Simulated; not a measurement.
GaN under load (space group P6_3mc), PBEsol with spin-orbit coupling, rigid bands. Condition of this run: hydrostatic pressure 2 GPa (the target of the relaxation). Band gap 1.94 eV, N_c = 1.93e18 cm⁻³ and N_v = 8.80e19 cm⁻³ at 300 K, conductivity masses along x (a = (3.17, 0.00, 0.00) Å; b = (-1.59, 2.75, 0.00) Å; c = (0.00, 0.00, 5.17) Å) of 0.191 mₑ (electrons) and 1.42 mₑ (holes). Take k_BT = 0.02585 eV.

Task: Find the intrinsic carrier density and the intrinsic Fermi level.

Result: n_i = √(N_c N_v) exp(−E_g/2k_BT) = 1.30e19 × exp(−37.52) = 6.6e2 cm⁻³. The level lies (k_BT/2) ln(N_v/N_c) = 49 meV from mid-gap (positive towards the conduction band). Each 0.1 eV added to the gap lowers n_i by a factor of 6.9.

Task: A film of it is 3 nm thick, with its normal along the direction named. Estimate the confinement energies in an infinite well.

Result: ħ²π²/(2m t²) = 0.376 eV·nm²/(m/mₑ × t²) gives 219 meV for electrons and 29.4 meV for holes, so the gap would widen to about 2.19 eV. Finite barriers and nonparabolic bands lower this, and with several valleys or bands the heaviest mass along the normal sets the lowest level, not this average.

Task: What thermal injection velocity √(2k_BT/πm) limits a ballistic channel along the direction named?

Result: 1.23e7 cm/s for electrons and 4.51e6 cm/s for holes, a ratio of √(m_h/m_e) = 2.73, for dilute carriers.

Rigid bands with the computed gap; masses take one relaxation time for all states.
